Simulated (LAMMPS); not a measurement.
LAMMPS 22 Jul 2025, classical MD, BKS: SiO2, 24000 atoms.

- task: MD, nve
- potential: BKS
- copies of the repeat unit: 10×10×10
- shape (slab and sphere leave vacuum in the box): bulk
- temperature: 1500 K
- steps: 500
- timestep: 1 fs
- neighbor skin: 2 Å
- neigh_modify: every 1 delay 0 check yes
- thermo: 100
- kspace_style: pppm
- kspace_accuracy: 0.0001
- pair cutoff: 10 Å
- kspace_modify: order 3
- newton: on (default)
- atom_modify sort (bins of 2 Å where set): 1000 (default)
- comm_style: brick (default)
- box: 73.0 × 73.0 × 73.0 Å
- start: generated ideal β-cristobalite lattice, warmed in an untimed run
- compared values: energy and forces of the first step, drift over the run

Hardware: Arm Neoverse V2, 96 cores on 1 socket, no SMT, 1 L3 cache group; 94 cores' worth of CPU time may be used.

Run on 64 ranks, it takes 7.3 s from launch to exit:

```bash
# ahead of the timed run: OMP_NUM_THREADS=1 mpirun -np 48 lmp -in in.warm -log none -nocite
OMP_NUM_THREADS=1 mpirun -np 64 lmp -in in.lmp -log log.lammps -nocite
```

From its output:

```
  using 1 OpenMP thread(s) per MPI task
  4 by 4 by 4 MPI processor grid
  24000 atoms
  G vector (1/distance) = 0.29284598
  grid = 144 144 144
  stencil order = 3
  estimated relative force accuracy = 0.00012066924
  master list distance cutoff = 12
  ghost atom cutoff = 12
Per MPI rank memory allocation (min/avg/max) = 10.85 | 10.85 | 10.85 Mbytes
88.7% CPU use with 64 MPI tasks x 1 OpenMP threads
...
Loop time of 6.94219 on 64 procs for 500 steps with 24000 atoms

Performance: 6.223 ns/day, 3.857 hours/ns, 72.023 timesteps/s, 1.729 Matom-step/s
88.7% CPU use with 64 MPI tasks x 1 OpenMP threads

MPI task timing breakdown:
Section |  min time  |  avg time  |  max time  |%varavg| %total
---------------------------------------------------------------
Pair    | 0.5598     | 0.57172    | 0.58388    |   0.7 |  8.24
Kspace  | 6.2286     | 6.2417     | 6.2535     |   0.2 | 89.91
Neigh   | 0.020953   | 0.021306   | 0.021837   |   0.1 |  0.31
Comm    | 0.088807   | 0.090354   | 0.092168   |   0.3 |  1.30
Output  | 0.00017721 | 0.00019911 | 0.00037984 |   0.0 |  0.00
Modify  | 0.0042084  | 0.0044359  | 0.0047764  |   0.2 |  0.06
Other   |            | 0.01248    |            |       |  0.18

Nlocal:            375 ave         391 max         364 min
Histogram: 2 9 10 12 12 10 3 2 3 1
Nghost:        4290.94 ave        4318 max        4269 min
Histogram: 4 5 6 13 12 11 6 1 4 2
Neighs:        82630.4 ave       86655 max       79557 min
Histogram: 3 6 6 15 14 6 9 3 1 1

Total # of neighbors = 5288345
Ave neighs/atom = 220.34771
Neighbor list builds = 15
Dangerous builds = 0
```

Wall times, medians of two to five repeats, each run alone on the node (launch to exit). Processes are pinned to neighbouring cores unless said otherwise. Build: PyPI wheel: MPICH, OPENMP and OPT packages. Other compilers and libraries give other times. Scratch files lie in a memory file system. A preparatory run goes ahead and isn't timed.

Read the timing block: which change would cut the largest part, on the same cores and with the result kept within 1.0 meV/atom in energy, 10 meV/Å in forces on 48 atoms, 0.20 meV an atom in drift of the total energy?

The largest part is long-range solver (Kspace), 86 % of the time from launch to exit (90 % of the loop time). Over the ranks it runs from 6.2 to 6.3 s, at 375 atoms a rank on average. One change that relieves it (others may too): going from kmod = order 3 to kmod = order 7, one of the fastest of the measured ones that keep the result: 7.3 s to 1.2 s (5.9× as fast). The k-space grid goes from 144×144×144 to 45×45×45 and Kspace from 6.2 to 0.33 s. As resolved by the program: k-space grid 144 144 144 against 45 45 45. These two results differ by: energy 0.10 meV/atom, forces on 48 atoms 1.6 meV/Å, drift of the total energy 0.0044 meV an atom. Others tried: kmod = order 5 diff ik (default) (1.3 s); kmod = order 4 (1.7 s). 1 further setting of this study gave no repeated timing (cut by our limit, run once, or disturbed).
